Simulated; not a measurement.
**A15 W (1 1 0) on alpha cristobalite (1 0 0) (film strained to the substrate, faces as cut)**

A periodic stack without vacuum, A15 W (1 1 0) on alpha cristobalite (1 0 0) (film strained to the substrate, faces as cut): substrate slab Si12O24, film W24, surface cells [[0, 1], [-1, 0]] and [[0, 1], [-1, 0]], film strained by -1.2 and +0.1 %, faces O/O and W/W as cut (like faces can put a slab off its formula).

The start was prepared with a machine-learned potential, and the result is one local minimum, with the in-plane cell held and forces under 0.04 eV/Å; the film can end far from its bulk form.

Method: PBE (plane waves to 420 eV, PAW). Spin–orbit coupling is left out; the runs are not spin-polarised. Its k-point mesh 4×5×1, Fermi–Dirac width 0.05 eV.

```
Item                                                                                       Value
-------------------------------------------------------------------------------  ---------------
interface area                                                                           36.1 Å²
period                                                                                   27.22 Å
gaps between the outermost planes at the two interfaces                          1.26 and 1.66 Å
Si–W contacts across the interfaces within 1.22 times the sum of covalent radii   5, mean 2.91 Å
O–W contacts across the interfaces within 1.22 times the sum of covalent radii    4, mean 2.17 Å
```

```yaml
crystal:
  lattice:
    - [7.09690, -0.00052, -0.19189]
    - [-0.00109, 5.08275, -0.05501]
    - [2.19483, -0.72173, 27.18066]
  atoms:
    - { symbol: Si, position: [0.69726, 0.74275, 0.14813] }
    - { symbol: Si, position: [0.20733, 0.15240, 0.03959] }
    - { symbol: Si, position: [0.44305, 0.23673, 0.13792] }
    - { symbol: Si, position: [0.94848, 0.64547, 0.05813] }
    - { symbol: O, position: [0.90015, 0.69232, 0.11705] }
    - { symbol: O, position: [0.53660, 0.52834, 0.13435] }
    - { symbol: O, position: [0.30217, 0.18252, 0.09374] }
    - { symbol: O, position: [0.61807, 0.02964, 0.13524] }
    - { symbol: O, position: [0.11861, 0.83927, 0.03650] }
    - { symbol: O, position: [0.74696, 0.71244, 0.03362] }
    - { symbol: O, position: [0.00945, 0.33964, 0.04514] }
    - { symbol: O, position: [0.32450, 0.21461, 0.19003] }
    - { symbol: Si, position: [0.65536, 0.78531, 0.33640] }
    - { symbol: Si, position: [0.16630, 0.18423, 0.23419] }
    - { symbol: Si, position: [0.40310, 0.27581, 0.33008] }
    - { symbol: Si, position: [0.91251, 0.68031, 0.24160] }
    - { symbol: O, position: [0.83248, 0.70212, 0.29876] }
    - { symbol: O, position: [0.48399, 0.57434, 0.33330] }
    - { symbol: O, position: [0.26129, 0.25093, 0.28584] }
    - { symbol: O, position: [0.57918, 0.07170, 0.32140] }
    - { symbol: O, position: [0.08645, 0.88449, 0.23305] }
    - { symbol: O, position: [0.73993, 0.73690, 0.20627] }
    - { symbol: O, position: [0.99008, 0.38359, 0.22879] }
    - { symbol: O, position: [0.28682, 0.20704, 0.38073] }
    - { symbol: Si, position: [0.60215, 0.75512, 0.52998] }
    - { symbol: Si, position: [0.13419, 0.24322, 0.42650] }
    - { symbol: Si, position: [0.34708, 0.21648, 0.52033] }
    - { symbol: Si, position: [0.87432, 0.73687, 0.43289] }
    - { symbol: O, position: [0.77041, 0.70723, 0.48699] }
    - { symbol: O, position: [0.51506, 0.43271, 0.53697] }
    - { symbol: O, position: [0.24543, 0.34083, 0.47485] }
    - { symbol: O, position: [0.43900, 0.93056, 0.50357] }
    - { symbol: O, position: [0.03377, 0.96380, 0.43698] }
    - { symbol: O, position: [0.72422, 0.80764, 0.39242] }
    - { symbol: O, position: [0.97596, 0.45988, 0.41537] }
    - { symbol: O, position: [0.19775, 0.19413, 0.56748] }
    - { symbol: W, position: [0.97996, 0.70619, 0.64606] }
    - { symbol: W, position: [0.71517, 0.72010, 0.71079] }
    - { symbol: W, position: [0.20346, 0.20215, 0.63805] }
    - { symbol: W, position: [0.45398, 0.22248, 0.70855] }
    - { symbol: W, position: [0.62412, 0.92952, 0.62002] }
    - { symbol: W, position: [0.59770, 0.43432, 0.61390] }
    - { symbol: W, position: [0.85124, 0.21772, 0.67539] }
    - { symbol: W, position: [0.33951, 0.70994, 0.67390] }
    - { symbol: W, position: [0.44355, 0.73393, 0.77551] }
    - { symbol: W, position: [0.18726, 0.74571, 0.84425] }
    - { symbol: W, position: [0.69521, 0.23241, 0.77454] }
    - { symbol: W, position: [0.93223, 0.24635, 0.84152] }
    - { symbol: W, position: [0.08191, 0.97741, 0.74293] }
    - { symbol: W, position: [0.08124, 0.47614, 0.74257] }
    - { symbol: W, position: [0.31640, 0.24006, 0.80883] }
    - { symbol: W, position: [0.81717, 0.73940, 0.80820] }
    - { symbol: W, position: [0.90964, 0.76007, 0.90675] }
    - { symbol: W, position: [0.63692, 0.75525, 0.97280] }
    - { symbol: W, position: [0.17540, 0.26285, 0.90747] }
    - { symbol: W, position: [0.43763, 0.25839, 0.96609] }
    - { symbol: W, position: [0.55303, 0.00185, 0.87427] }
    - { symbol: W, position: [0.55293, 0.50567, 0.87394] }
    - { symbol: W, position: [0.80216, 0.25901, 0.94046] }
    - { symbol: W, position: [0.27894, 0.76648, 0.94622] }
```
